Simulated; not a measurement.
Consider SiC (space group P6_3mc, No. 186).

```
CELL_PARAMETERS angstrom
      3.07761     0.00000     0.00000
     -1.53880     2.66529     0.00000
      0.00000     0.00000    10.07629
ATOMIC_POSITIONS crystal
  Si 0.00000 0.00000 0.00030
  Si 0.00000 0.00000 0.50030
  Si 0.66667 0.33333 0.75025
  Si 0.33333 0.66667 0.25025
  C  0.00000 0.00000 0.81287
  C  0.00000 0.00000 0.31287
  C  0.66667 0.33333 0.56221
  C  0.33333 0.66667 0.06221
```

The values are results of r2SCAN (PAW; 500 eV plane waves; scalar-relativistic without spin-orbit coupling), not measurements.

One change was made to it. Results:

The c/a ratio rises by 0.012 (3.274 → 3.286); the lattice parameter a grows by 0.834 Å to 3.912 Å.

Q: Which change produced these results?
(A) Si → Mo
(B) C → B
(C) C → Ge

A: C, C → Ge. For comparison, the lattice parameter a in the other runs: Si → Mo gives 3.535 Å; C → B gives 3.190 Å.

Stability against distortions was not tested. As relaxed here, MoC is a hypothetical phase, not in the database extracts checked. For SiGe and SiB in this form, whether it has been made was not checked. All final runs are without spin polarisation. MoC changed shape or symmetry markedly on relaxing and may have left the parent's structure type.
